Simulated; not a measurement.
A run: PbTe with a change (biaxial strain −0.14 %, plane normal [110], relaxed out of plane); PBE (PAW; 420 eV plane waves; without spin-orbit coupling).

Input:

Input:
```yaml
crystal:
  lattice:
    - [4.6389554483, 0, 0]
    - [0, 6.5604737102, 0]
    - [2.3194777242, 3.2802368551, 2.3243554562]
  atoms:
    - { symbol: Te, position: [0, 0, 0] }
    - { symbol: Pb, position: [0, 0.5, 1] }
basis: { ecutwfc: 420, ecutrho_ratio: 4, xc_grid: 2, fft_grid_basis: typed }
kpoints: { mp_grid: { grid: [9, 9, 9] } }
hamiltonian:
  xc: pbe
  dispersion: none
  pseudopotentials: { kind: paw }
scf: { occupations: { method: fermi_dirac, width: 0.05 } }
relax: { f_tol: 0.005, max_steps: 50, cell: { stress_tol: 0.01, fix: [a, b, gamma] } }
output: { forces: true, stress: true }
checkpoint: { write: state.ck, write_every: 1000 }
```

Output (explanatory and most iteration lines left out):

```
Relaxation: its limit of steps is 50 (relax.max_steps)
Pseudopotential: Te, paw, valence charge 16
Pseudopotential: Pb, paw, valence charge 14
Crystal: 2 atoms, lattice volume = 70.739 Å³
Basis set: ecut = 420 eV, 1411 PW (Γ), exchange–correlation on 64×90×64 points (8 copies of the dense FFT grid, shifted against one another)
Bands: 19, of which v1, the nominal top of the filled ones, is band 15 counted from 1 (14 counted from 0)
Symmetry: 8 space group operations
Space group: Immm (ITA 71), of the structure as read, at distance tolerance 4.1e-5 Å
k-points: 125 of 729
Functional: x = pbe(κ = 0.804, μ = 0.2195149727645171), c = pbe(β = 0.06672455060314922)
SCF iter   1: F=—  HF=-18887.188072 eV  |F-HF|=—  |Δ(HF+E_count)|=         —  Δρ=5.16e-4  dr2=2.42e-4  ethr=1.77e-3  ⟨swp⟩=6.6  Hψ=12343  notcnv=0
SCF iter   2: F=—  HF=-18887.186337 eV  |F-HF|=—  |Δ(HF+E_count)|=   1.73e-3  Δρ=3.75e-4  dr2=9.19e-5  ethr=8.05e-7  ⟨swp⟩=3.1  Hψ=6312  notcnv=0
SCF 1 converged in 6 iterations: F = -18887.186360 eV  dr2 = 4.86e-8
relax step   1: F+E_penalty+E_count = -18887.18635972 eV  Δ(F+E_penalty+E_count) = +0.000e0 eV  max|allowed force component| = 1.223e-29 eV/Å  Δτ_max = 0.0000 Å  P = +0.072 GPa  Ω = 70.739 Å³  fix = [a, b, gamma]  reactions: a +0.067, b +0.142 GPa  (6 SCF iters, dr2 threshold 1.00e-7 eV, accepted)
Crystal: 2 atoms, lattice volume = 70.739 Å³
SCF iter   1: F=—  HF=-18887.186359 eV  |F-HF|=—  |Δ(HF+E_count)|=         —  Δρ=7.53e-6  dr2=4.69e-8  ethr=2.26e-7  ⟨swp⟩=3.7  Hψ=19065  notcnv=0
SCF iter   2: F=—  HF=-18887.186360 eV  |F-HF|=—  |Δ(HF+E_count)|=   1.02e-6  Δρ=1.65e-6  dr2=1.07e-9  ethr=1.56e-10  ⟨swp⟩=3.1  Hψ=4825  notcnv=0
SCF 2 converged in 6 iterations: F = -18887.186360 eV  dr2 = 7.90e-14
SCF converged after 6 iterations
Free energy (F): -18887.186360 eV
Internal energy: -18887.186358 eV  (E = F + TS)
E sigma→0 (E₀):  -18887.186359 eV
Entropy (-TS):   -0.000002 eV (-0.001 meV/atom)
Fermi energy:    8.398665 eV
--- Forces (eV/Å), atoms counted from 1 ---
  atom   1  Te     0.00000000     0.00000000     0.00000000
  atom   2  Pb     0.00000000     0.00000000     0.00000000
--- Stress (GPa, compression-positive) ---
        0.067316      -0.000000      -0.000000
       -0.000000       0.142340       0.000000
       -0.000000       0.000000       0.007849
  P = ⅓ Tr σ = 0.0725 GPa (0.725 kbar)
--- Relaxed structure (1 steps of the walk, 1 accepted, 1 SCFs on fresh bases) ---
  cell:  # Å, volume = 70.7388 Å³
    - [4.6389554483, 1.1078932917131511e-26, -4.98950781572562e-11]
    - [1.5667977187956449e-26, 6.5604737102, 2.3948012933511106e-31]
    - [2.319477724175, 3.2802368551, 2.324355456175052]
  atoms:
    - { symbol: Te, position: [0.0, 0.0, 0.0] }
    - { symbol: Pb, position: [0.0, 0.4999999999999998, 1.0000000000000002] }
```

Spin-orbit coupling, missing from the scalar runs, can matter with Pb and Te. No phonon test of stability was made. The cell was made from PbTe in the rock salt structure (space group Fm-3m, No. 225) by this change: biaxial strain −0.14 %, plane normal [110], relaxed out of plane.
